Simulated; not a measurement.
## Response to strain in YN

Start from YN in the rock salt structure (space group Fm-3m, No. 225; a = 4.9058 Å). Axes: x, y, z lie along the cube axes.

Strains are applied to the cell and any free atomic positions relax; under biaxial strain the out-of-plane vector relaxes too.

Method: Kohn–Sham DFT with the PBE functional, run with PAW and 420 eV plane waves, without spin-orbit coupling.

Notes on the quantities. energy relative to the base: free energy F.

| biaxial strain, plane normal [001], relaxed out of plane (%) | energy relative to the base (meV/atom) |
|---|---|
| 0 | 0.0 |
| 0.5 | 0.8 |
| 1 | 3.1 |
| 1.5 | ? |
| 2 | 12.0 |
| 2.5 | 18.4 |
| 3 | 25.9 |

**Question.** Fit ΔE = Aε² + Bε³ (ε in %) to the rows shown and predict the withheld row.

**Answer.** Least squares on the printed values gives A = 3.25 and B = -0.12 meV/atom (largest residual 0.0 meV/atom); this predicts 6.9 meV/atom, and the run gives 6.9 meV/atom, in agreement.

Whether these cells are dynamically stable was not tested.
